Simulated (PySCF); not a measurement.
**A short convergence ladder for BP (R3m, 2 atoms in the cell)**

```xyz
2
Lattice="0.0000 2.2814 2.2814 2.2814 0.0000 2.2814 2.2814 2.2814 0.0000" Properties=species:S:1:pos:R:3 pbc="T T T"
B      0.0289     0.0289     0.0289
P      1.1407     1.1407     1.1407
```

Base method: PBE, Gaussian basis gth-dzvp-molopt-sr, GTH pseudopotentials gth-pbe, FFT density fitting with multigrid in PySCF.

Base settings: cell.basis = gth-dzvp-molopt-sr; cell.pseudo = gth-pbe; cell.ke_cutoff = 60 Ha; make_kpts mesh = 2 2 2; mf.xc = PBE; smearing.sigma = 0.00183747 Ha; smearing.method = fermi; cell.precision = 1e-06; solver class = KRKS; density fitting = multigrid_numint.

**The setting basis**

Level: DFT PBE, Gaussian basis gth-qzv2p, GTH pseudopotentials gth-pbe, FFT density fitting with multigrid.

Moved along: cell.basis, cell.ke_cutoff.

The second cell is the first with its lattice scaled by 0.98.

The mesh stays at the base's, so the ladder's end is converged at best in this setting alone.

The sets are ordered by size and need not be nested.

Only quantities that move along the ladder and can be compared are tabulated; the gap is left out on so coarse a mesh.

```tsv
basis (functions)	free energy less the last step's (meV/atom)	energy of the compressed cell less the first (meV/atom)
gth-szv-molopt-sr (8)	727.33	152.27
gth-szv (8)	936.70	166.29
gth-dzv (16)	471.11	126.45
gth-dzvp (26)	131.85	100.81
gth-dzvp-molopt-sr (26)	-2.86	86.79
gth-tzvp (34)	84.15	96.68
gth-tzv2p (44)	11.54	87.00
gth-qzv2p (52)	0.00	87.34
```

Coarsest basis (functions) that holds the energy of the compressed cell less the first within 2 meV/atom of the last step, with all finer ones: gth-tzv2p (44); the step before is off by 9.3 meV/atom.

Coarsest basis (functions) that holds the free energy within 5 meV/atom: not settled: the last two steps still differ by 12 meV/atom, over half the tolerance, so the ladder does not show it.

On the base run: the starting cell has typed, rounded lattice constants, without a prior relaxation at this level. Its lattice was rescaled by up to half a per cent. One atom was moved a little off its site on purpose. Values carry the incompleteness of an atom-centred basis. The mesh is very coarse (it stands for a supercell whose shortest vector is 6 Å): a converged loop gives no converged values here.
